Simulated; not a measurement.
Starting structure for the (111)A surface of zinc-blende BN, from a spin-polarised start, B-terminated, 2x2 with 3 OH on 4 top atoms (bottom of the slab: 3 H on 4 bottom sites).

```
CELL_PARAMETERS angstrom
      5.12629     0.00000     0.00000
     -2.56315     4.43950     0.00000
      0.00000     0.00000    28.50000
ATOMIC_POSITIONS crystal
  N  0.00000 0.00000 0.32641
  N  0.50000 0.00000 0.32641
  N  0.00000 0.50000 0.32641
  N  0.50000 0.50000 0.32641
  B  0.33333 0.16667 0.34477
  B  0.83333 0.16667 0.34477
  B  0.33333 0.66667 0.34477
  B  0.83333 0.66667 0.34477
  N  0.33333 0.16667 0.39985
  N  0.83333 0.16667 0.39985
  N  0.33333 0.66667 0.39985
  N  0.83333 0.66667 0.39985
  B  0.16667 0.33333 0.41820
  B  0.66667 0.33333 0.41820
  B  0.16667 0.83333 0.41820
  B  0.66667 0.83333 0.41820
  N  0.16667 0.33333 0.47328
  N  0.66667 0.33333 0.47328
  N  0.16667 0.83333 0.47328
  N  0.66667 0.83333 0.47328
  B  0.00000 0.00000 0.49164
  B  0.50000 0.00000 0.49164
  B  0.00000 0.50000 0.49164
  B  0.50000 0.50000 0.49164
  N  0.00000 0.00000 0.54671
  N  0.50000 0.00000 0.54671
  N  0.00000 0.50000 0.54671
  N  0.50000 0.50000 0.54671
  B  0.33333 0.16667 0.56507
  B  0.83333 0.16667 0.56507
  B  0.33333 0.66667 0.56507
  B  0.83333 0.66667 0.56507
  N  0.33333 0.16667 0.62014
  N  0.83333 0.16667 0.62014
  N  0.33333 0.66667 0.62014
  N  0.83333 0.66667 0.62014
  B  0.16667 0.33333 0.63850
  B  0.66667 0.33333 0.63850
  B  0.16667 0.83333 0.63850
  B  0.66667 0.83333 0.63850
  H  0.00000 0.00000 0.28852
  H  0.50000 0.00000 0.28852
  H  0.00000 0.50000 0.28852
  O  0.16667 0.33333 0.69113
  H  0.31882 0.33333 0.71148
  O  0.66667 0.33333 0.69113
  H  0.81882 0.33333 0.71148
  O  0.16667 0.83333 0.69113
  H  0.31882 0.83333 0.71148
```

Level of theory: PBE (plane waves to 420 eV, PAW).

Set-up: 49 atoms, 12.1 Å thick at the start with caps and adatoms (thin: gaps and levels are the slab's own); mesh 5x5x1; 0.025 eV smearing; dipole correction on; 8 atoms held, the rest relaxed; no symmetry held; spin-polarised from one start with parallel moments (other orders not tried), no spin-orbit, no U. Held atoms (counted from 1): 9, 10, 11, 12, 13, 14, 15, 16.

Which atoms move most when this structure relaxes, how far, and what energy is gained?

the energy falls by 2.53 eV. The run ends with a moment of 0.0 μB a cell. It is one candidate, not shown to be the stable structure of the face. Moves over a fifth of the largest (Å, atoms counted from 1):

| atom | Δx | Δy | Δz |
|---|---|---|---|
| H49 | -0.26 | 0.59 | -0.20 |
| H47 | -0.06 | 0.40 | -0.22 |
| B40 | 0.00 | 0.00 | -0.30 |
| H45 | 0.01 | 0.13 | -0.20 |

Path of the relaxation:

```
step  E − E_final (eV)
----  ----------------
1                2.532
2                0.713
3                0.186
4                0.071
6                0.019
7                0.001
8                0.000
9                0.000
```
